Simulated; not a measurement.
## Response to strain in Ca

Consider Ca in the fcc (Cu type) structure (space group Fm-3m, No. 225; a = 5.527 Å; relaxed with 0.1 eV smearing). Axes: x, y, z lie along the cube axes.

Strains are applied to the cell and any free atomic positions relax.

All numbers come from PBE, no spin-orbit coupling.

Candidates:
(a) tensor shear ε_xy = +0.29 %
(b) tensor shear ε_xy = +2.00 %
(c) tensor shear ε_xy = +1.43 %

Notes on the quantities. energy relative to the base: free energy F.

Task: Order them by energy relative to the base, lowest first.

Result: (a) tensor shear ε_xy = +0.29 % (+0.1 meV/atom), (c) tensor shear ε_xy = +1.43 % (+1.7 meV/atom), (b) tensor shear ε_xy = +2.00 % (+3.3 meV/atom)

Whether these cells are dynamically stable was not tested.
